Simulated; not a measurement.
By PBEsol, the system below comes out a metal.

Here is the system:

```yaml
crystal:
  lattice:
    - [3.33091, 0.00000, 0.00000]
    - [0.00000, 5.80334, 0.00000]
    - [1.66545, 0.00000, 2.88465]
  atoms:
    - { symbol: Ta, position: [0.00000, 0.00000, 0.00000] }
    - { symbol: S, position: [0.66667, 0.26600, 0.66667] }
    - { symbol: S, position: [0.33333, 0.73400, 0.33333] }
```

Space group of this cell: P-3m1, CdI2 type. This is undistorted 1T-TaS2: the charge-density wave of the real crystal, which gaps much of the Fermi surface on cooling, doesn't fit in this cell and is left out. The cell was relaxed by PBE-D3(BJ); by PBEsol its mean pressure is -1.1 GPa.

The current flows along the normal of the first two printed cell vectors, the (100) plane of the conventional cell. No spin-orbit coupling; the value is a mean over 0.1 eV about the Fermi level.

Question: Predict the ballistic conductance per area from PBEsol.

Answer: 0.68 × 10¹⁵ S/m² for both spins.
